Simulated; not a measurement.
The reference is PtS$_{2}$ in the CdI2 type structure (space group P-3m1, No. 164; a = 3.5836 Å, c = 4.6568 Å; layered, stacked along the Cartesian z axis). Axes: x lies along a and z along c of the hexagonal cell.

All numbers come from Kohn–Sham DFT with the PBE-D3(BJ) functional, run with PAW and 420 eV plane waves, no SOC.

Before the change:

```
Property                         Value
-----------------------------  -------
Pressure                       0.0 GPa
Shortest interatomic distance  2.395 Å
```

One thing is altered: compressive biaxial strain of 0.50 % in the plane normal to [001], as in epitaxy on a mismatched substrate; the out-of-plane cell vector and the atoms relax.

### Question
Estimate the effect on the pressure.

### Answer
The pressure (mean of the normal stresses, compression positive) goes from zero to 0.8 GPa.

### Question
Predict the new shortest interatomic distance.

### Answer
The shortest interatomic distance decreases by 0.004 Å, from 2.395 Å to 2.391 Å.

No phonon test of stability was made. All final runs are without spin polarisation. Gaps under 0.05 eV, about the width of the smearing, are given as zero.
